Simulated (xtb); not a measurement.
xtb 6.7.1, GFN2-xTB: Mg(hfac)(amdMe)(tmeda), 54 atoms. The geometry is a generated start, not checked to be a minimum at this level.

```json
{
 "method": "GFN2-xTB",
 "--acc": "1 (default)",
 "--etemp (K)": "300 (default)",
 "detailed input (--input)": "none: ANC optimiser, Lindh (1995) Hessian, microcycle=20, maxdispl=1.0, hlow=0.01 (default)",
 "basis_functions": "144",
 "valence_electrons": "162"
}
```

The structure is relaxed from this start with --opt LEVEL for the levels crude, sloppy, loose, lax, normal, tight, vtight, extreme, once each. Up to the end of the extreme run atoms move by at most 1.4 Å along an axis.

Q: Which level is enough to come within 20 meV of the tightest end point?

A: normal: 47 cycles against 72, ending 0.38 meV above.

```tsv
level	cycles	energy above the extreme run (meV)	gradient norm (eV/Å)
crude	1	43	0.099
sloppy	1	43	0.099
loose	1	43	0.099
lax	1	43	0.099
normal	47	0.38	0.026
tight	53	0.096	0.0093
vtight	64	0.015	0.0080
extreme	72	—	0.0024
```
